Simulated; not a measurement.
Consider MgAl$_{2}$O$_{4}$ in the spinel structure (space group Fd-3m, No. 227; a = 8.106 Å). Axes: x, y, z lie along the cube axes.

Level of theory: PBEsol (PAW; 420 eV plane waves; no spin-orbit coupling).

Before the change:

| Item | Value |
|---|---|
| Pressure | 0.01 GPa |
| Band gap | 5.21 eV |
| Electron mass | 0.37 mₑ (at Γ) |

Perturbation: compressive biaxial strain of 4.94 % in the plane normal to [001], as in epitaxy on a mismatched substrate; the out-of-plane cell vector and the atoms relax.

Estimate the effect on the pressure.

The pressure (mean of the normal stresses, compression positive) rises by 9.59 GPa, from 0.01 GPa to 9.60 GPa.

How does this affect the band gap?

The band gap rises by 0.31 eV, from 5.21 eV to 5.52 eV.

Predict the new electron mass.

The electron mass changes from 0.37 mₑ (at Γ) to 0.36 mₑ out of plane, 0.40 mₑ in plane (at Γ).

Masses are band curvatures over ±0.01 Å⁻¹ around the edge. No phonon test of stability was made.
